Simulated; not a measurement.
## A constructed model of the (100) surface of bcc Fe, ferromagnetic (started with the layers near iron's own spacing, too tight for Ag; in the relaxation the top Fe layer moved outward by 0.91 Å), a layer of Ag in place of the second plane (bottom of the slab: a bare face, its two planes held)

Computed with PBE (plane waves to 420 eV, PAW).

Slab: 6 atoms, 7.2 Å thick at the start (thin: gaps and levels are the slab's own); k 13x13x1, smearing 0.1 eV, dipole-corrected; 2 atoms held, the rest relaxed; held to the start's symmetry, so lower structures may exist; spin-polarised, started with the Fe moments parallel; orders that need a larger cell were not tried, no spin-orbit, no U. It is one candidate, not shown to be the stable structure of the face.

```json
{
 "work_function_of_the_top_face": "4.18 eV",
 "energy_released_by_relaxation": "0.91 eV",
 "magnetic_moment_of_the_cell": "13.65 μB",
 "cost": "very roughly 6 core-minutes"
}
```
